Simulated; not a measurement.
# Response to strain in AlRu

Consider AlRu in the CsCl type structure (space group Pm-3m, No. 221; relaxed with 0.1 eV smearing).

```
AlRu
1.0
    2.95452     0.00000     0.00000
    0.00000     2.95452     0.00000
    0.00000     0.00000     2.95452
Al Ru
1 1
Direct
  0.50000   0.50000   0.50000
  0.00000   0.00000   0.00000
```

Cartesian axes are those of the cell as printed.

Strains are applied to the cell and any free atomic positions relax; under biaxial strain the out-of-plane vector relaxes too.

All numbers come from LDA, scalar-relativistic without spin-orbit coupling.

Candidates:
(a) biaxial strain −0.83 %, plane normal [111], relaxed out of plane
(b) biaxial strain +0.83 %, plane normal [111], relaxed out of plane
(c) biaxial strain −2.50 %, plane normal [111], relaxed out of plane
(d) biaxial strain +2.50 %, plane normal [111], relaxed out of plane
(e) biaxial strain +0.42 %, plane normal [111], relaxed out of plane

Q: Order them by out-of-plane strain, lowest first.

A: (d) biaxial strain +2.50 %, plane normal [111], relaxed out of plane (-1.45 %), (b) biaxial strain +0.83 %, plane normal [111], relaxed out of plane (-0.52 %), (e) biaxial strain +0.42 %, plane normal [111], relaxed out of plane (-0.27 %), (a) biaxial strain −0.83 %, plane normal [111], relaxed out of plane (+0.57 %), (c) biaxial strain −2.50 %, plane normal [111], relaxed out of plane (+1.91 %)

Whether these cells are dynamically stable was not tested. The final runs are not spin-polarised.
